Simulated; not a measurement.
Consider the formation energy of BN (P6₃/mmc) from the elements. Reaction: B (R-3m) + 1/2 N2 (gas) → BN (P6₃/mmc). The sign is products less reactants. The value is per atom of the solid.

BN (P6₃/mmc), 4 atoms in the cell; this is a cell whose start was taken from, or built on, an entry of a structure database, and that this text hasn't matched to a measured one, k-point mesh 18×18×6 on the run's own vectors.
```
BN
1.0
    2.50580     0.00000     0.00000
   -1.25290     2.17009     0.00000
    0.00000     0.00000     7.10263
B N
2 2
Direct
  0.66667   0.33333   0.75000
  0.33333   0.66667   0.25000
  0.00000   0.00000   0.75000
  0.00000   0.00000   0.25000
```

B (R-3m), 12 atoms in the cell, k-point mesh 8×8×8 on the run's own vectors. Conventional cell: a = 4.861 Å, b = 4.861 Å, c = 12.462 Å, α = 90.00°, β = 90.00°, γ = 120.00°.

An isolated N2 molecule (singlet) in a box of 11 × 11 × 13 Å.

Plane-wave PAW calculations with the program, its default PAW set, cutoff 420 eV, 500 eV for r2SCAN. The structures are at rest with PBE+D3(BJ); other levels are single points on them. HSE06 runs on coarser k-point meshes, mended by the PBE difference between the two meshes. Neutral cells; Fermi-Dirac smearing of at most 0.05 eV in the solids, energies taken to zero width. The lattices are those relaxed with PBE+D3(BJ), so at other levels the solids can be strained, which adds to the spread. A dispersion term (D3(BJ), or D4 for r2SCAN) was computed beside these levels and is taken off wherever the name lacks it. Static lattices, no vibrational contributions. No structure search was made; lower ones may exist.

Problem. Give the value at the level r2SCAN.

Solution. -1.37 eV/atom, for B (R-3m) + 1/2 N2 (gas) → BN (P6₃/mmc).

Problem. List the value at the remaining levels and say how far they part.

Solution. 
```
Level       value (eV/atom)  less r2SCAN
----------  ---------------  -----------
PBE                   -1.24         0.13
PBE+D3(BJ)            -1.26         0.11
HSE06                 -1.33         0.04
```

The levels shown span 0.13 eV/atom, from r2SCAN (-1.37) to PBE (-1.24).
